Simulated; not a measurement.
AlB2-type AlB₂ was calculated with RPBE (plane waves, PAW).

Run with plane-wave cutoff 520 eV, 24×24×18 k mesh (along the axes of the cell as run), Fermi–Dirac smearing 0.05 eV, scalar-relativistic PAW data made under PBE.

Shape and atoms are relaxed at each volume.

Pressure at four volumes; x = ln(V/8.753 Å³). One pressure is withheld.

| V (Å³/atom) | x | P (GPa) |
|---|---|---|
| 8.402 | -0.0409 | 7.61 |
| 8.753 | 0.0000 | 0.00 |
| 8.928 | 0.0198 | -3.27 |
| 9.103 | 0.0392 | ? |

Problem. Pass a parabola P(x) through the three rows shown, estimate the bulk modulus and its pressure derivative near zero pressure, and predict the withheld pressure.

Solution. Slopes between the rows: (0.00 − (7.61))/(0.0000 − (-0.0409)) = -186.06 and (-3.27 − (0.00))/(0.0198 − (0.0000)) = -165.15 GPa. Their difference over the span 0.0607 is c = 20.91/0.0607 = 344.5 GPa, so P(x) = 7.61 + (-186.06)(x − (-0.0409)) + 344.5 (x − (-0.0409))(x − (0.0000)). At the middle row B = −dP/dx = −[-186.06 + 344.5 × 0.0409] = 172.0 GPa, and B′ = dB/dP = 2c/B = 4.0. At x = 0.0392 the parabola gives -6.21 GPa; the run gives -6.23 GPa. The Birch–Murnaghan fit to the energies at all volumes has B0 = 172 GPa and B′ = 3.9.

Measured, for comparison: bulk modulus 170 ± 1 GPa (300 K, no zero-point or thermal correction, Al-deficient sample, Al0.89B2; as tabulated in Loa et al. (2002), arXiv:cond-mat/0206051). Computed (rounded) less measured: bulk modulus +1 %. A static lattice is as a rule a little smaller and stiffer than an uncorrected measurement, which narrows the difference in the bulk modulus and would widen misses of the other sign.

Note: the bulk modulus comes from volumes at which shape and atoms were relaxed.
